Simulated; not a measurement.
Impurities on the Ta site of metastable rock-salt TaN. The bounds on chemical potentials count only the phases computed here; "not settled" covers levels within 0.1 eV of a band edge and carriers that are partly localised.

All values below come from PBE, PAW (plane waves to 420 eV). Set-up: 64-site cell; 4×4×4 shifted k-points; no spin–orbit coupling; no Hubbard U; finite-size errors of tenths of an eV; the relaxation kept the symmetry of the starting site.

```
impurity             neighbours in the neutral state (Å)         moment (μB)  E_f of the neutral state (eV; limit and bounding phases)
--------  ----------------------------------------------  ------------------  --------------------------------------------------------
Zr        N 2.24, N 2.24, N 2.24, N 2.24, N 2.24, N 2.24  not spin-polarised                                                         –
W         N 2.20, N 2.20, N 2.20, N 2.20, N 2.20, N 2.20            quenched                                                         –
Si        N 1.93, N 1.93, N 1.93, N 1.93, N 1.93, N 1.93  not spin-polarised                                                         –
Mo        N 2.21, N 2.21, N 2.21, N 2.21, N 2.21, N 2.21            quenched                                                         –
Hf        N 2.22, N 2.22, N 2.22, N 2.22, N 2.22, N 2.22  not spin-polarised                                                         –
Cu        N 2.18, N 2.18, N 2.18, N 2.18, N 2.18, N 2.18                 0.0                                                         –
Ti        N 2.18, N 2.18, N 2.18, N 2.18, N 2.18, N 2.18            quenched                                                         –
```
